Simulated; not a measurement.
The parent structure is LaAlO$_{3}$ (space group R-3c, No. 167; a = 5.353 Å, c = 13.048 Å (hexagonal axes)). Axes: x lies along a and z along c of the hexagonal cell.

Computed with DFT with PBEsol, PAW potentials and a 420 eV plane-wave cutoff, no spin-orbit coupling.

Strains are applied to the cell and any free atomic positions relax; under biaxial strain the out-of-plane vector relaxes too.

One change was made to it. Results:

The volume per atom drops by 0.133 Å³ (10.80 Å³ → 10.66 Å³); the band gap falls by 0.06 eV (3.94 eV → 3.88 eV); the energy goes up by 2.0 meV/atom.

### Question
What was done to the base?
A. biaxial strain −0.81 %, plane normal [001], relaxed out of plane
B. biaxial strain −4.59 %, plane normal [001], relaxed out of plane
C. strain tensor (xx, yy, zz, yz, xz, xy) = (−2.56, +0.03, +0.38, −1.06, +0.57, +1.22) %
D. isotropic strain +0.34 %

### Answer
A, biaxial strain −0.81 %, plane normal [001], relaxed out of plane. For comparison, the band gap in the other runs: isotropic strain +0.34 % gives 3.96 eV; strain tensor (xx, yy, zz, yz, xz, xy) = (−2.56, +0.03, +0.38, −1.06, +0.57, +1.22) % gives 3.75 eV; biaxial strain −4.59 %, plane normal [001], relaxed out of plane gives 3.26 eV.

Stability against distortions was not tested.
